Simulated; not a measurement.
## PbS, pressure series

Base system: PbS in a hypothetical hexagonal structure (space group P6_3/mmc, No. 194), not its rock-salt ground state.

```cif
data_Pb2S2
_chemical_formula_sum 'Pb2 S2'
_space_group_name_H-M_alt 'P63/mmc'
_space_group_IT_number 194
_space_group_name_Hall '-P 6c 2c'
_cell_length_a 4.95072
_cell_length_b 4.95072
_cell_length_c 5.91587
_cell_angle_alpha 90.000
_cell_angle_beta 90.000
_cell_angle_gamma 120.000
loop_
_atom_site_label
_atom_site_type_symbol
_atom_site_symmetry_multiplicity
_atom_site_Wyckoff_symbol
_atom_site_fract_x
_atom_site_fract_y
_atom_site_fract_z
_atom_site_occupancy
Pb1 Pb 2 d 0.66667 0.33333 0.25000 1
S1 S 2 c 0.33333 0.66667 0.25000 1
```

Cell and atoms are relaxed at each pressure.

Computed with PBEsol/PAW, no spin-orbit coupling.

Candidates:
(a) −1 GPa
(b) 15 GPa
(c) 7 GPa
(d) 30 GPa

Base values:

```
Item       Result
--------  -------
Band gap  1.29 eV
```

Question: Order them by band gap, lowest first.

Answer: (d) 30 GPa (zero), (b) 15 GPa (0.66 eV), (c) 7 GPa (1.04 eV), (a) −1 GPa (1.33 eV)

Spin-orbit coupling is missing from the scalar runs, and it is large for Pb. Relaxations can't break the symmetry they start with, and stability was not tested. The base started in P6_3mc and relaxed to P6_3/mmc at this level. At 30 GPa the bands overlap by only about 0.01 eV, so whether a gap is open there can change with the level of theory.
